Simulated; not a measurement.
Structures of equal composition on the (100) surface of rock-salt TaC: W on all Ta sites of the second plane; W on all Ta sites of the top plane. The slabs share one bottom face, and each structure is named by its start. These are constructed structures in small cells; real faces may alloy, dewet or reconstruct in larger ones, and not all known structures of the face are among them. Slabs of six atomic planes, the W plane included, Fermi-Dirac smearing of 0.1 eV. Bottom of the slabs: a bare face, its two planes held. Relaxed from the named starts with such symmetry as they have, on meshes of like density; energies extrapolated to zero smearing; no spin-orbit coupling, no U. Spin-polarised runs, if any, are marked in brackets, and their order is one that fits the cell; the others ran without spin.

Host crystal: rock-salt TaC, a metal or without a clear band gap (PBE).

Method: PBE (plane waves to 420 eV, PAW).

Problem. Order them by energy per 1x1 cell (lowest first) at the level PBE.

Solution. W on all Ta sites of the top plane (0.000 eV), W on all Ta sites of the second plane (0.021 eV)
